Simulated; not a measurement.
# Response to strain in ZnSnP2

Take ZnSnP2 in the chalcopyrite structure (space group I-42d, No. 122; a = 5.702 Å, c = 11.436 Å) as the base. Axes: x, y, z lie along a, b, c of the conventional cell.

Strains are applied to the cell and any free atomic positions relax; under biaxial strain the out-of-plane vector relaxes too; under stress the whole cell relaxes.

Calculations: PBE (plane waves to 420 eV, PAW, no spin-orbit coupling), earlier PAW set.

Notes on the quantities. pressure: mean of the normal stresses, compression positive; energy relative to the base: free energy F.

| change | pressure | band gap | energy relative to the base |
|---|---|---|---|
| base | 0.0 kbar | 0.68 eV | 0 meV/atom |
| biaxial strain −3.11 %, plane normal [001], relaxed out of plane | 23.6 kbar | 0.68 eV | +15 meV/atom |
| biaxial strain +4.05 %, plane normal [001], relaxed out of plane | -24.0 kbar | 0.27 eV | +22 meV/atom |
| isotropic strain −5.88 % | 178.7 kbar | 0.99 eV | +182 meV/atom |
| isotropic strain −3.56 % | 90.6 kbar | 1.17 eV | +61 meV/atom |
| uniaxial strain ε_zz = −0.45 % | 3.0 kbar | 0.69 eV | +0.2 meV/atom |
| tensor shear ε_xy = +3.50 % | 1.3 kbar | 0.35 eV | +18 meV/atom |
| uniaxial stress, 0.5 GPa tension along z | – | 0.64 eV | +0.3 meV/atom |
| tensor shear ε_xz = +0.71 % | 0.1 kbar | 0.63 eV | +0.7 meV/atom |

Beyond what the load breaks, stability against distortions was not tested. The zero or small gap of ZnSnP2 under biaxial strain +4.05 %, plane normal [001], relaxed out of plane can change with the level of theory.

The program is a first-principles code.
